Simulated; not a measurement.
**BN under a change: uniaxial strain ε_xx = +0.60 %**

Take BN in the wurtzite structure (space group P6_3mc, No. 186; a = 2.523 Å, c = 4.175 Å) as the base. Axes: x lies along a and z along c of the hexagonal cell.

Now apply this change: uniaxial strain ε_xx = +0.60 %, all other strain components held at zero, atoms relaxed at fixed cell.

Method: LDA, PAW, cutoff 420 eV, scalar-relativistic without spin-orbit coupling. Γ-centred 15×15×8 mesh, Fermi–Dirac width 0.05 eV.

```json
[
 {"quantity": "volume per atom", "base": "5.76 Å³", "changed": "5.79 Å³", "shift": "+0.03 Å³"},
 {"quantity": "space group", "base": "P6_3mc (No. 186)", "changed": "Cmc2_1 (No. 36)", "shift": "–"},
 {"quantity": "shortest interatomic distance", "base": "1.548 Å", "changed": "1.549 Å", "shift": "+0.001 Å"},
 {"quantity": "energy relative to the base (free energy F)", "base": "0 meV/atom", "changed": "+0.6 meV/atom", "shift": "+0.6 meV/atom"},
 {"quantity": "pressure (mean of the normal stresses, compression positive)", "base": "0.0 kbar", "changed": "-23.6 kbar", "shift": "-23.55 kbar"},
 {"quantity": "band gap", "base": "4.93 eV", "changed": "4.93 eV", "shift": "0.00 eV"},
 {"quantity": "gap character", "base": "–", "changed": "indirect, Γ → mesh point (0.3333, 0.3333, 0)", "shift": "–"},
 {"quantity": "smallest direct gap", "base": "8.29 eV", "changed": "8.23 eV", "shift": "-0.051 eV"},
 {"quantity": "electron mass", "base": "0.30 mₑ along c, 0.50 mₑ across (at K)", "changed": "0.30 mₑ along z, 0.50 mₑ across (off the special points)", "shift": "–"},
 {"quantity": "valence-band top at Γ (three highest levels, from the VBM)", "base": "0.00, 0.00, -0.29 eV", "changed": "0.00, -0.05, -0.30 eV", "shift": "–"},
 {"quantity": "stress (xx, yy, zz, yz, xz, xy; compression positive)", "base": "–", "changed": "(-5.82, -0.87, -0.39, 0.00, 0.00, 0.00) GPa", "shift": "–"}
]
```

Final structure:

```
CELL_PARAMETERS angstrom
      2.53834     0.00000     0.00000
     -1.26917     2.18516     0.00000
      0.00000     0.00000     4.17514
ATOMIC_POSITIONS crystal
  B  0.33335 0.66670 0.00025
  B  0.66665 0.33330 0.50025
  N  0.33306 0.66612 0.37475
  N  0.66694 0.33388 0.87475
```

Effective masses come from finite differences of ±0.01 Å⁻¹. Whether these cells are dynamically stable was not tested. Labels are those of the standard path for the cell's own space group.
